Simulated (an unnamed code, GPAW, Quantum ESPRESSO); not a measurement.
**SiRu (P2_13, 8 atoms in the cell) computed with different codes at matched settings**

Self-consistent single point.

```
CELL_PARAMETERS angstrom
      4.79853     0.00000     0.00000
      0.00000     4.79853     0.00000
      0.00000     0.00000     4.79853
ATOMIC_POSITIONS crystal
  Si 0.16242 0.33758 0.66242
  Si 0.33758 0.66242 0.16242
  Si 0.66242 0.16242 0.33758
  Si 0.83758 0.83758 0.83758
  Ru 0.87059 0.62941 0.37059
  Ru 0.62941 0.37059 0.87059
  Ru 0.37059 0.87059 0.62941
  Ru 0.12941 0.12941 0.12941
```

Shared settings, as the unnamed code writes them: kpoints.mp_grid.grid = 7 7 7; scf.occupations.method = fermi_dirac; scf.occupations.width = 0.02 eV. Potentials and cutoffs stand in the table.

| code | model | pressure (GPa) | largest force (eV/Å) | gap on the mesh (eV) | cutoff |
|---|---|---|---|---|---|
| GPAW | PBE, GPAW PAW datasets PBE (gpaw-data 1.0.1) | -8.03 | 0.183 | 0.251 | 550 eV |
| Quantum ESPRESSO | PBE, GBRV 1.5 ultrasoft (PBE) pseudopotentials | -9.01 | 0.260 | 0.259 | 40 Ry |
| unnamed code | PBE, default PAW files | -8.82 | 0.255 | 0.260 | default |

Size of the force on each atom (eV/Å): Sizes of forces hide their directions.

```csv
code,Si1,Si2,Si3,Si4,Ru5,Ru6,Ru7,Ru8
GPAW,0.117,0.117,0.117,0.117,0.183,0.183,0.183,0.183
Quantum ESPRESSO,0.129,0.129,0.129,0.129,0.260,0.260,0.260,0.260
unnamed code,0.126,0.126,0.126,0.126,0.255,0.255,0.255,0.255
```

Gaps are read on the mesh.

On the unnamed code's run: spin polarisation is off.

The spread over the programs that give each value: pressure within 0.98 GPa; largest force within 0.077 eV/Å; gap on the mesh within 0.009 eV.

The unnamed code's pressure is given at a fixed set of plane waves, as the other plane-wave codes print theirs; with its correction for the finite basis it is -8.77 GPa.

On the base mesh (6 6 6) the same programs gave: the unnamed code pressure -8.82 GPa, gap on the mesh 0.255 eV; Quantum ESPRESSO pressure -9.01 GPa, gap on the mesh 0.254 eV; GPAW pressure -8.03 GPa, gap on the mesh 0.243 eV.

The starting cell comes from a database of computed structures (which also holds hypothetical and non-ambient phases and stackings), without a prior relaxation at this level. Its lattice was rescaled by a random factor within 2.5 % of one.

Left out of this page: CP2K (on another mesh).

Keys are those of the unnamed code.
